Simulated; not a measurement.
An unnamed-code run: TlBr with a change (uniaxial strain ε_zz = −3.00 %); PBEsol (unnamed code, PAW, spin-orbit coupling left out).

Input:

Unnamed-code input:
```yaml
crystal:
  lattice:
    - [3.9145347775, 0, 0]
    - [0, 3.9145347775, 0]
    - [0, 0, 3.7970987342]
  atoms:
    - { symbol: Tl, position: [0, 0, 0] }
    - { symbol: Br, position: [0.5, 0.5, 0.5] }
basis: { ecutwfc: 420, ecutrho_ratio: 4, xc_grid: 2, fft_grid_basis: typed }
kpoints: { mp_grid: { grid: [9, 9, 9] } }
hamiltonian:
  xc: pbesol
  dispersion: none
  pseudopotentials: { kind: paw }
scf: { occupations: { method: fermi_dirac, width: 0.05 }, convergence: { dr2_threshold: 0.0000000002 } }
relax: { f_tol: 0.005, max_steps: 50 }
output: { forces: true, stress: true }
checkpoint: { write: state.ck, write_every: 1000 }
```

Output:

```
Relaxation: its limit of steps is 50 (relax.max_steps)
WARN dft: RAYON_NUM_THREADS=1 ignored (pool sized by the plan → 1); use --threads N
Pseudopotentials: kind: paw
Pseudopotential: Tl, paw, valence charge 13
Pseudopotential: Br, paw, valence charge 7
Functional definition: PBEsol
Crystal: 2 atoms, lattice volume = 58.185 Å³
Basis set: ecut = 420 eV, 1141 PW (Γ), exchange–correlation on 54×54×54 points (8 copies of the dense FFT grid, shifted against one another)
Bands: 14, of which v1, the nominal top of the filled ones, is band 10 counted from 1 (9 counted from 0)
Symmetry: 16 space group operations
Space group: P4/mmm (ITA 123), of the structure as read, at distance tolerance 3.9e-5 Å
k-points: 75 of 729
PAW frozen core: Tl, regenerated for the run's functional, and the local potential with it
PAW frozen core: Br, regenerated for the run's functional, and the local potential with it
Initial density: superposition of atomic densities (neutral atoms: chi_scale 0, normalization atom), corrected by the library's trained network
Initial wavefunctions: pseudopotential atomic-orbital guess
Eigensolver: davidson
Functional: x = pbesol(κ = 0.804, μ = 0.12345679012345678), c = pbesol(β = 0.046)
SCF iter   1: F=—  HF=-14033.693940 eV  |F-HF|=—  |Δ(HF+E_count)|=         —  Δρ=2.88e-3  dr2=8.47e-3  ethr=1.77e-3  ⟨swp⟩=6.3  Hψ=5946  notcnv=0
all-band conjugate gradients solve this SCF's bands
preconditioner: auto → none
SCF iter   2: F=—  HF=-14033.690198 eV  |F-HF|=—  |Δ(HF+E_count)|=   3.74e-3  Δρ=9.58e-4  dr2=3.77e-4  ethr=4.23e-5  ⟨swp⟩=2.1  Hψ=2449  notcnv=0
SCF iter   3: F=—  HF=-14033.690192 eV  |F-HF|=—  |Δ(HF+E_count)|=   6.64e-6  Δρ=4.48e-4  dr2=8.38e-5  ethr=1.88e-6  ⟨swp⟩=2.3  Hψ=1716  notcnv=0
SCF iter   4: F=—  HF=-14033.690215 eV  |F-HF|=—  |Δ(HF+E_count)|=   2.28e-5  Δρ=1.16e-4  dr2=5.26e-6  ethr=4.19e-7  ⟨swp⟩=2.6  Hψ=1508  notcnv=0
SCF iter   5: F=—  HF=-14033.690214 eV  |F-HF|=—  |Δ(HF+E_count)|=   2.82e-7  Δρ=9.70e-6  dr2=2.63e-8  ethr=2.63e-8  ⟨swp⟩=2.5  Hψ=1786  notcnv=0
SCF iter   6: F=—  HF=-14033.690213 eV  |F-HF|=—  |Δ(HF+E_count)|=   1.42e-6  Δρ=2.01e-6  dr2=1.43e-9  ethr=1.32e-10  ⟨swp⟩=2.0  Hψ=1801  notcnv=0
SCF iter   7: F=-14033.690213 eV  HF=-14033.690213 eV  |F-HF|=1.82e-11  |Δ(HF+E_count)|=  6.48e-10  Δρ=3.16e-7  dr2=3.15e-11  ethr=1.00e-12  ⟨swp⟩=5.0  Hψ=4253  notcnv=0
SCF 1 converged in 7 iterations: F = -14033.690213 eV  dr2 = 3.15e-11
relax step   1: F+E_penalty+E_count = -14033.69021288 eV  Δ(F+E_penalty+E_count) = +0.000e0 eV  max|allowed force component| = 1.676e-30 eV/Å  Δτ_max = 0.0000 Å  (7 SCF iters, accepted)
the relaxation is at rest under the 16 symmetry operations that the run kept from its start: a minimum is not shown …
SCF converged after 7 iterations
Free energy (F): -14033.690213 eV
Harris-Foulkes:  -14033.690213 eV  (|F-HF|=1.82e-11)
Internal energy: -14033.690213 eV  (E = F + TS)
E sigma→0 (E₀):  -14033.690213 eV
Fermi energy:    6.925200 eV
--- Per-component energies (eV) ---
  E_band       = -26.652984
  E_kinetic    = 465.296806
  E_local      = -1166.180784  (includes V_loc(G=0)·N_el)
  E_nonlocal   = 390.474647
  E_hartree    = 406.065809
  E_xc         = -490.956778
  E_vxc        = -246.577887  (∫ρ·V_xc dr)
  E_paw        = -12218.176928  (= ΣΔE_a)
  E_vpaw       = -281.797456  (= ΣTr[D̂ρ^β])
  E_aug_tail   = 0.000034  (compensation charges beyond the density's cutoff)
  E_ewald      = -1420.343553
  E_core_change = 0.130535  (= ΣΔE_core)
  E_smearing   = -0.000000  (= −TS)
  E_closure    = 0.000000  (closes the sum)
  Σ components = -14033.690213   (vs F -14033.690213, Δ=0.00e0)
  [band-id]    e_kinetic+e_local+e_nonlocal+2·e_hartree+e_vxc+e_vpaw+e_augmentation_tail = -26.653024   (vs E_band -26.652984, Δ=-3.96e-5)
--- Forces (eV/Å), atoms counted from 1 ---
  atom   1  Tl    -0.00000000     0.00000000     0.00000000
  atom   2  Br     0.00000000    -0.00000000     0.00000000
  max |Σ_I F_I| component: 1.97e-31 eV/Å
--- Stress (GPa, compression-positive) ---
        0.618574       0.000000       0.000000
        0.000000       0.618574       0.000000
        0.000000       0.000000       1.403786
  P = ⅓ Tr σ = 0.8803 GPa (8.803 kbar)
  The stress holds the Pulay correction. Without it, at fixed plane waves, as pw.x and ABINIT print it: P = 0.8534 GPa
  The stress includes an estimate of the error left by incomplete SCF convergence (largest component 0.0000 GPa).
--- Band table ---
  band table: none
--- Relaxed structure (1 steps of the walk, 1 accepted, 0 SCFs on fresh bases) ---
  F+E_penalty+E_count = -14033.69021288 eV   max|allowed force component| = 1.676e-30 eV/Å
  atoms:
    - { symbol: Tl, position: [0.0, 0.0, 0.0] }
    - { symbol: Br, position: [0.5, 0.5, 0.5] }
```

With Tl present, leaving out spin-orbit coupling can change the band edges. No phonon test of stability was made. The cell was made from TlBr in the CsCl type structure (space group Pm-3m, No. 221) by this change: uniaxial strain ε_zz = −3.00 %.
